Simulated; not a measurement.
Starting structure for W on the 1x1 (111) surface of fcc Ag, one in a 2x2 cell, started at the site 'bridge Ag-Ag (span 2.9 Å)'.

```yaml
crystal:
  lattice:
    - [5.86677, 0.00000, 0.00000]
    - [-2.93338, 5.08077, 0.00000]
    - [0.00000, 0.00000, 26.50000]
  atoms:
    - { symbol: Ag, position: [0.16667, 0.33333, 0.36572] }
    - { symbol: Ag, position: [0.16667, 0.83333, 0.36572] }
    - { symbol: Ag, position: [0.66667, 0.33333, 0.36572] }
    - { symbol: Ag, position: [0.66667, 0.83333, 0.36572] }
    - { symbol: Ag, position: [0.33333, 0.16667, 0.45551] }
    - { symbol: Ag, position: [0.33333, 0.66667, 0.45551] }
    - { symbol: Ag, position: [0.83333, 0.16667, 0.45551] }
    - { symbol: Ag, position: [0.83333, 0.66667, 0.45551] }
    - { symbol: Ag, position: [0.00000, 0.00000, 0.54449] }
    - { symbol: Ag, position: [0.00000, 0.50000, 0.54449] }
    - { symbol: Ag, position: [0.50000, 0.00000, 0.54449] }
    - { symbol: Ag, position: [0.50000, 0.50000, 0.54449] }
    - { symbol: Ag, position: [0.16667, 0.33333, 0.63428] }
    - { symbol: Ag, position: [0.16667, 0.83333, 0.63428] }
    - { symbol: Ag, position: [0.66667, 0.33333, 0.63428] }
    - { symbol: Ag, position: [0.66667, 0.83333, 0.63428] }
    - { symbol: W, position: [0.16667, 0.08333, 0.73994] }
```

All values below come from PBE (plane waves to 420 eV, PAW).

Set-up: 17 atoms, 7.1 Å thick at the start under the adsorbate (thin: gaps and levels are the slab's own); mesh 6x6x1; 0.1 eV smearing; dipole correction on; 8 atoms held, the rest relaxed; start symmetry kept, larger cells not searched; spin-polarised, no spin-orbit, no U, no dispersion correction. Held atoms (counted from 1): 1, 2, 3, 4, 5, 6, 7, 8.

Q: Which atoms move most when this structure relaxes, how far, and what energy is gained?

A: the energy falls by 0.72 eV. The run ends with a moment of 4.5 μB a cell. At the end it is bonded to 3 Ag. In PBE it is, or lies within 0.03 eV of, the lowest of the starts that converged. Moves over a fifth of the largest (Å, atoms counted from 1):

| atom | Δx | Δy | Δz |
|---|---|---|---|
| W17 | 0.74 | 0.43 | -0.69 |

Path of the relaxation:

```csv
step,E − E_final (eV),largest force component (eV/Å)
1,0.715,1.393
2,0.419,1.244
4,0.084,0.196
5,0.031,0.065
6,0.021,0.031
7,0.011,0.056
10,0.000,0.004
11,0.000,0.009
```
